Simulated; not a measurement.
# Energy of HgTe in a hypothetical layered cell (β-GaS type, space group No. 194) less that of zinc-blende HgTe, by level of theory

No measured value is used here.

| level (code) | value (meV/atom) |
|---|---|
| PBE | 156 |
| PBEsol | 193 |
| PBE-D3(BJ) | 186 |

Density-functional levels without +SOC have no spin–orbit coupling. Each level is taken at its own relaxed cell. For the layered phase these differ greatly: under PBE the layers move apart, with c = 19.5 Å against 14.9 Å under PBEsol and PBE-D3(BJ), so the PBE value belongs to a much more open structure. The program's density-functional and Hartree–Fock values are scalar-relativistic unless marked +SOC, with PAW data made under PBE.

The program is an electronic-structure code.
